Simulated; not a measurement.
Response to strain in GaCuSe2

Take GaCuSe2 in the chalcopyrite structure (space group I-42d, No. 122; a = 5.508 Å, c = 10.962 Å) as the base.

Strains are applied to the cell and any free atomic positions relax.

Method: LDA, spin-orbit coupling left out.

Candidates:
(a) isotropic strain −0.75 %
(b) isotropic strain −2.25 %
(c) isotropic strain −3.00 %
(d) isotropic strain −1.50 %

Notes on the quantities. energy relative to the base: free energy F.

Order them by energy relative to the base, lowest first.

(a) isotropic strain −0.75 % (+2.6 meV/atom), (d) isotropic strain −1.50 % (+11 meV/atom), (b) isotropic strain −2.25 % (+25 meV/atom), (c) isotropic strain −3.00 % (+46 meV/atom)

Whether these cells are dynamically stable was not tested. All final runs are without spin polarisation.
